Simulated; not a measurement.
The reference is GaP in the zinc blende structure (space group F-43m, No. 216; a = 5.439 Å). Axes: x, y, z lie along the cube axes.

Method: PBEsol (PAW; 420 eV plane waves; without spin-orbit coupling), earlier PAW set.

A first run, uniaxial strain ε_xx = −0.48 %, gives secant values C11 ≈ 140 GPa and C12 ≈ 61 GPa from its stress. A second run applies uniaxial stress, 3 GPa tension along z.

**Question.** What does linear elasticity predict for Young's modulus in the second run, and what does the run give?

**Answer.** Linear elasticity: (C11 − C12)(C11 + 2 C12)/(C11 + C12) = 100 GPa. The run gives 100 GPa; any difference comes from nonlinear terms at these strains and numerical noise.

Beyond what the load breaks, stability against distortions was not tested.
